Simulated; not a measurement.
A 95-atom cell of O vacancy + N on the O site + N on the O site in polar orthorhombic ZrO2, charge −1, off equilibrium (a step of a relaxation). Method: PBE, PAW (plane waves to 420 eV). 2×2×2 shifted k-points, spin-polarised from a moment of 1 μB. The relaxation began from the geometry relaxed at the charge before, with small random moves.

```
95
Lattice="10.648 0.000 0.000 0.000 10.196 0.000 0.000 0.000 10.256" Properties=species:S:1:pos:R:3 pbc="T T T"
Zr    -0.016     1.427     1.249
Zr     2.661     1.537     4.010
Zr     2.804     3.737     1.371
Zr     5.220     3.772     3.941
O      1.152     2.752     0.075
O      1.397     2.453     2.671
O      1.833     0.336     0.603
O      3.337     4.687     3.210
O      3.828     2.366     0.117
O      4.176     2.360     2.684
O      4.569     4.756     0.622
Zr     0.129     1.351     6.473
Zr     2.490     1.349     9.067
Zr     2.841     3.783     6.528
Zr     5.160     3.750     9.065
O      0.768     0.294     8.178
O      1.211     2.720     5.218
O      1.479     2.704     7.769
O      1.834     0.215     5.506
O      3.390     4.780     8.310
O      3.928     2.427     5.279
O      4.146     2.378     7.801
O      4.612     4.796     5.725
Zr     0.146     6.443     1.305
Zr     2.502     6.458     3.899
Zr     2.751     8.852     1.291
Zr     5.159     8.831     3.880
O      0.748     5.417     3.117
O      1.209     7.821     0.046
O      1.382     7.932     2.636
O      1.928     5.424     0.614
N      3.314     9.900     3.154
O      3.861     7.469     0.046
O      4.080     7.434     2.622
O      4.540     9.890     0.581
Zr     0.181     6.418     6.491
Zr     2.505     6.466     9.039
Zr     2.820     8.843     6.448
Zr     5.161     8.837     9.023
O      0.756     5.408     8.272
O      1.239     7.747     5.258
O      1.469     7.809     7.760
O      1.952     5.408     5.708
O      3.373     9.878     8.265
O      3.862     7.497     5.182
O      4.116     7.487     7.742
O      4.576     9.910     5.707
Zr     5.508     1.355     1.335
Zr     7.911     1.302     3.824
Zr     8.119     3.782     1.359
Zr    10.490     3.770     3.922
O      6.127     0.273     3.120
O      6.518     2.724     0.081
O      6.826     2.705     2.641
O      7.236     0.318     0.555
O      8.703     4.785     3.179
O      9.154     2.400     0.054
O      9.476     2.509     2.551
O      9.899     4.806     0.551
Zr     5.528     1.366     6.481
Zr     7.827     1.320     9.018
Zr     8.140     3.740     6.460
Zr    10.464     3.753     9.002
O      6.067     0.307     8.254
O      6.557     2.741     5.207
O      6.808     2.701     7.771
O      7.276     0.312     5.649
O      8.703     4.776     8.267
O      9.197     2.337     5.181
O      9.460     2.363     7.749
O      9.926     4.759     5.722
Zr     5.471     6.485     1.305
Zr     7.775     6.448     3.884
Zr     8.213     8.905     1.389
Zr    10.405     8.655     3.951
O      6.025     5.437     3.130
O      6.496     7.808     0.037
O      6.778     7.859     2.615
O      7.239     5.445     0.589
N      9.198    10.106     2.917
O      9.196     7.506     0.069
O      9.408     7.433     2.647
O      9.867     9.986     0.354
Zr     5.496     6.454     6.487
Zr     7.818     6.465     9.039
Zr     8.127     8.845     6.465
Zr    10.488     8.826     8.956
O      6.051     5.421     8.296
O      6.510     7.821     5.195
O      6.785     7.812     7.758
O      7.262     5.422     5.707
O      8.706     9.867     8.210
O      9.176     7.432     5.195
O      9.438     7.444     7.739
O      9.932     9.812     5.703
```

Problem. Which atoms (counted from 1) feel the largest forces, and how much energy is released by the end of this relaxation?

Solution. 
```
atom     Fx     Fy     Fz  size (eV/Å)
----  -----  -----  -----  -----------
Zr2   -0.23  -3.78  -1.36         4.02
Zr26   1.08   1.64   2.20         2.95
Zr27  -2.45   1.23  -0.72         2.83
Zr75   0.65   1.52  -0.18         1.66
Zr12   0.90  -0.79  -1.02         1.57
Zr1    0.90  -1.20   0.45         1.57
```
Relaxation lowers the energy by 1.68 eV.
